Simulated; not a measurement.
A computed series for RbOH: pressure series

The reference is RbOH (space group P2_1/m, No. 11; a = 4.147 Å, b = 4.119 Å, c = 5.959 Å, α = γ = 90.00°, β = 104.44°; a cell from a computed database, its experimental status unchecked).

Cell and atoms are relaxed at each pressure.

Levels (PAW): PBEsol (420 eV, without spin-orbit coupling); HSE06 (420 eV, spin-orbit coupling left out).

Band gaps by level, all at the geometries relaxed with PBEsol:

```tsv
case	PBEsol	HSE06
base	3.20 eV	4.98 eV
pressure 0.9 GPa	3.33 eV	5.12 eV
pressure 2.1 GPa	3.46 eV	5.28 eV
pressure 4.5 GPa	3.69 eV	5.53 eV
pressure 9 GPa	4.03 eV	5.91 eV
pressure 15 GPa	4.38 eV	6.17 eV
pressure 22.5 GPa	4.13 eV	5.93 eV
```

Single points use the geometry relaxed with PBEsol. The hybrid gap comes from the SCF mesh plus the semilocal run's edge points and a few special points and is an upper bound. Load acts through the strain it causes; cell and atoms are relaxed under it. No phonon test of stability was made. No other phases were tried under pressure.
